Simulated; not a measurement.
**HfO2, response to strain**

Start from HfO2 in the fluorite structure (space group Fm-3m, No. 225; a = 5.001 Å). Axes: x, y, z lie along the cube axes.

Strains are applied to the cell, with its other strains held at zero, and any free atomic positions relax.

All numbers come from LDA (plane waves to 420 eV, PAW, spin-orbit coupling left out).

Notes on the quantities. energy relative to the base: free energy F.

```tsv
change	band gap	electron mass	gap character	energy relative to the base
base	3.66 eV	1.1 mₑ along k, 0.68 mₑ across (at X)	–	0 meV/atom
uniaxial strain ε_zz = −2.50 %	3.46 eV	1.6 mₑ along z, 0.50 mₑ across (at Γ)	indirect, M → Γ	+13 meV/atom
uniaxial strain ε_zz = −2.00 %	3.52 eV	1.6 mₑ along z, 0.51 mₑ across (at Γ)	indirect, M → Γ	+8.0 meV/atom
uniaxial strain ε_zz = −1.50 %	3.57 eV	1.1 mₑ along k, 0.67 mₑ across (at X)	indirect, M → X	+4.5 meV/atom
uniaxial strain ε_zz = −1.00 %	3.61 eV	1.1 mₑ along k, 0.68 mₑ across (at X)	indirect, M → X	+1.9 meV/atom
uniaxial strain ε_zz = −0.50 %	3.64 eV	1.1 mₑ along k, 0.68 mₑ across (at X)	indirect, M → X	+0.4 meV/atom
uniaxial strain ε_zz = +1.50 %	3.56 eV	[?]	direct at X	+4.2 meV/atom
uniaxial strain ε_zz = +2.00 %	3.52 eV	[?]	indirect, X → Γ	+7.6 meV/atom
uniaxial strain ε_zz = +2.50 %	3.45 eV	0.39 mₑ along z, 1.1 mₑ across (at Γ)	indirect, X → Γ	+12 meV/atom
uniaxial strain ε_zz = +3.00 %	3.38 eV	0.38 mₑ along z, 1.1 mₑ across (at Γ)	indirect, X → Γ	+17 meV/atom
```

**Question.** Some entries are withheld; estimate them.

**Answer.** 
- uniaxial strain ε_zz = +1.50 %, electron mass: 1.1 mₑ along k, 0.69 mₑ across (at X)
- uniaxial strain ε_zz = +2.00 %, electron mass: 0.41 mₑ along z, 1.1 mₑ across (at Γ)

With Hf present, leaving out spin-orbit coupling can change the band edges. Masses are band curvatures over ±0.01 Å⁻¹ around the edge. Along k means along the line from Γ to the band edge. No phonon test of stability was made. This is not the structure that HfO2 has at room temperature and ambient pressure. Labels are those of the standard path for the cell's own space group: in the strained cells, M is the cubic X point along z, and X stands for those along x and y. At −1.00 % the gap is almost direct: the direct gap at M is also 3.61 eV.

The program is a quantum-chemistry and plane-wave code.
